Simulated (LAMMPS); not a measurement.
Interface speed of CdTe (zinc blende) against its melt at 1080 K on three faces. The crystal grows into the melt on all three.

Level of theory: classical MD, pair style sw, file CdTe.sw, run in LAMMPS.

| face | speed |
|---|---|
| 001 | 5.8 ± 0.2 m/s |
| 110 | 6.4 ± 0.2 m/s |
| 111 | 4.4 ± 0.2 m/s |

Caution: the real compound melts congruently only under the pressure of its own vapour and loses its more volatile element when open.

The ± values are statistical; the model's systematic error is not in them.
